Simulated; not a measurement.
The reference is Bi$_{2}$Te$_{3}$ in the Bi2Te3 type structure (space group R-3m, No. 166; a = 4.387 Å, c = 30.286 Å (hexagonal axes)).

The values are results of PBE-D3(BJ), no spin-orbit coupling, not measurements.

For the base:

The In-plane lattice parameter a is 8.290 bohr. The shortest interatomic distance is 5.798 bohr.

It is then changed as follows: a free-standing slab of 2 layers (10 atoms, 5 a layer) is cut normal to the stacking axis, with 15 Å of vacuum and the in-plane cell relaxed.

**Question.** What happens to the excess energy per area of both faces, thickness between the outermost nuclei, in-plane lattice parameter a and shortest interatomic distance?

**Answer.** The excess energy per area of both faces (slab less bulk energy over the cell's area: twice a surface energy) is 0.45 J/m²; the thickness between the outermost nuclei amounts to 17.69 Å; the in-plane lattice parameter a decreases by 0.0337 bohr to 8.257 bohr; the shortest interatomic distance decreases by 0.018 bohr (5.798 bohr → 5.780 bohr).

The excess energy carries the mismatch between the slab's and the bulk's meshes. Whether these cells are dynamically stable was not tested.
